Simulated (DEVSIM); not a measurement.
Structure: abrupt GaP n-p junction, at 300 K.

| layer (left to right) | material | thickness (μm) | Nd (cm⁻³) | Na (cm⁻³) | τn (s) | τp (s) |
|---|---|---|---|---|---|---|
| 1 | GaP | 0.690 | 4.9e18 | - | 1.2e-6 | 1.2e-5 |
| 2 | GaP | 190 | - | 2.6e17 | 1.2e-6 | 1.2e-6 |

Left contact: ohmic. Right contact: ohmic. Voltage is applied to the left contact. Recombination: SRH at mid-gap, radiative, Auger. Mobility is μmin + (μ − μmin)/(1 + (N/Nref)^α).

This is a model device: material constants are rounded textbook-type values typed into the input, and sizes, dopings and lifetimes were drawn at random. Values at 300 K.

| parameter | GaP |
|---|---|
| gap (eV) | 2.26 |
| affinity (eV) | 3.8 |
| permittivity | 11.1 |
| Nc (cm⁻³) | 1.8e19 |
| Nv (cm⁻³) | 1.9e19 |
| μn (cm²/Vs) | 250 |
| μp (cm²/Vs) | 150 |
| μn,min | 10 |
| μp,min | 10 |
| Nref,n | 4.4e18 |
| Nref,p | 1e18 |
| αn | 0.8 |
| αp | 0.85 |
| B (cm³/s) | 1e-13 |
| Cn (cm⁶/s) | 1e-30 |
| Cp (cm⁶/s) | 1e-30 |

Simulated with DEVSIM: 1D drift-diffusion, Boltzmann statistics, complete ionisation; no tunnelling, impact ionisation, image-force lowering or self-heating.

**Question.** Tabulate band edges, carrier densities and field at 10.0 V on the left contact.

**Answer.** Energies count from the Fermi level of the right contact; mesh points crowd at the junctions.

| x (μm) | Ec (eV) | Ev (eV) | n (cm⁻³) | p (cm⁻³) | field (V/cm) |
|---|---|---|---|---|---|
| 0.000 | -9.966 | -12.226 | 4.9e18 | < 1e2 | ≈ 0 |
| 0.03841 | -9.966 | -12.226 | 4.9e18 | < 1e2 | ≈ 0 |
| 0.1338 | -9.966 | -12.226 | 4.9e18 | < 1e2 | ≈ 0 |
| 0.3450 | -9.966 | -12.226 | 4.9e18 | < 1e2 | ≈ 0 |
| 0.6057 | -9.966 | -12.226 | 4.9e18 | < 1e2 | ≈ 0 |
| 0.6715 | -9.966 | -12.226 | 4.8e18 | < 1e2 | 3800 |
| 0.7006 | -8.297 | -10.557 | < 1e2 | < 1e2 | 940000 |
| 0.7939 | -1.373 | -3.633 | < 1e2 | < 1e2 | 540000 |
| 0.9931 | 2.149 | -0.111 | < 1e2 | 2.6e17 | ≈ 0 |
| 1.537 | 2.149 | -0.111 | < 1e2 | 2.6e17 | ≈ 0 |
| 2.986 | 2.149 | -0.111 | < 1e2 | 2.6e17 | ≈ 0 |
| 9.229 | 2.149 | -0.111 | < 1e2 | 2.6e17 | ≈ 0 |
| 23.47 | 2.149 | -0.111 | < 1e2 | 2.6e17 | ≈ 0 |
| 61.39 | 2.149 | -0.111 | < 1e2 | 2.6e17 | ≈ 0 |
| 148.7 | 2.149 | -0.111 | < 1e2 | 2.6e17 | ≈ 0 |
| 174.9 | 2.149 | -0.111 | < 1e2 | 2.6e17 | ≈ 0 |
| 184.8 | 2.149 | -0.111 | < 1e2 | 2.6e17 | ≈ 0 |
| 188.5 | 2.149 | -0.111 | < 1e2 | 2.6e17 | ≈ 0 |
| 190.1 | 2.149 | -0.111 | < 1e2 | 2.6e17 | ≈ 0 |
| 190.5 | 2.149 | -0.111 | < 1e2 | 2.6e17 | ≈ 0 |
| 190.6 | 2.149 | -0.111 | < 1e2 | 2.6e17 | ≈ 0 |
| 190.7 | 2.149 | -0.111 | < 1e2 | 2.6e17 | ≈ 0 |
